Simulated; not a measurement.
System: rock-salt CeN. Method: RPBE (plane waves, PAW).

Run with plane-wave cutoff 520 eV, spin-polarised with parallel moments, scalar-relativistic PAW data made under PBE.

Computed at the level's own relaxed cell.

### Question
Give the computed equilibrium volume per atom and lattice parameter a.

### Answer

- equilibrium volume per atom: 16.51 Å³/atom
- lattice parameter a: 5.092 Å

Note: the magnetic order was assumed, not searched for or taken from measurement; the 4f shell is treated without U or exact exchange, so its levels and filling can be wrong; the moments ended far under their starting size, a low-moment state that need not be the lowest.

Spin–orbit coupling is not included.

The result took about 5 core-minutes (a rough figure).

The program is a code for electronic structure.
